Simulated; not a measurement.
ZnTe (F-43m), the program with PBEsol with spin-orbit coupling, rigid bands: Condition of this run: hydrostatic pressure 2 GPa (the target of the relaxation). band gap 1.13 eV, N_c = 6.91e17 cm⁻³ and N_v = 1.42e19 cm⁻³ at 300 K, conductivity masses of 0.0949 mₑ (electrons) and 0.431 mₑ (holes). Take k_BT = 0.02585 eV.

**Question.** Find the intrinsic carrier density and the intrinsic Fermi level.

**Answer.** n_i = √(N_c N_v) exp(−E_g/2k_BT) = 3.13e18 × exp(−21.86) = 1.0e9 cm⁻³. The level lies (k_BT/2) ln(N_v/N_c) = 39 meV from mid-gap (positive towards the conduction band). Each 0.1 eV added to the gap lowers n_i by a factor of 6.9.

**Question.** What thermal injection velocity √(2k_BT/πm) limits a ballistic channel?

**Answer.** 1.75e7 cm/s for electrons and 8.20e6 cm/s for holes, a ratio of √(m_h/m_e) = 2.13, for dilute carriers.

Rigid, parabolic bands with the computed gap; masses take one relaxation time for all states.
